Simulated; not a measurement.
**Co₃Sn₂S₂ (space group R-3m, No. 166; ferromagnetic)**

```cif
data_Co3S2Sn2
_chemical_formula_sum 'Co3 Sn2 S2'
_space_group_name_H-M_alt 'P 1'
_space_group_IT_number 1
_cell_length_a 5.29527
_cell_length_b 5.29527
_cell_length_c 5.29527
_cell_angle_alpha 59.962
_cell_angle_beta 59.962
_cell_angle_gamma 59.962
loop_
_space_group_symop_operation_xyz
  'x, y, z'
loop_
_atom_site_label
_atom_site_type_symbol
_atom_site_fract_x
_atom_site_fract_y
_atom_site_fract_z
_atom_site_occupancy
Co1 Co 0.50000 0.00000 0.00000 1
Co2 Co 0.00000 0.50000 0.00000 1
Co3 Co 0.00000 0.00000 0.50000 1
Sn1 Sn 0.50000 0.50000 0.50000 1
Sn2 Sn 0.00000 0.00000 0.00000 1
S1 S 0.71826 0.71826 0.71826 1
S2 S 0.28174 0.28174 0.28174 1
```

Calculations: PBEsol (PAW, no spin-orbit coupling). k-mesh 11×11×11 (Γ-centred); smearing 0.05 eV (Fermi–Dirac).

```json
{
 "volume_per_atom": "14.99 Å³",
 "density": "7.57 g/cm³",
 "band_gap": "zero",
 "magnetic_state": "ferromagnetic",
 "total_energy": "-4135.915 eV/atom (σ→0; compares only within this code and set-up)"
}
```

The magnetic state is the one reached from the starting moments; the real material's order can differ, and small cells can't hold many antiferromagnetic ones. Whether these cells are dynamically stable was not tested. Seeded moments were not kept for the base.
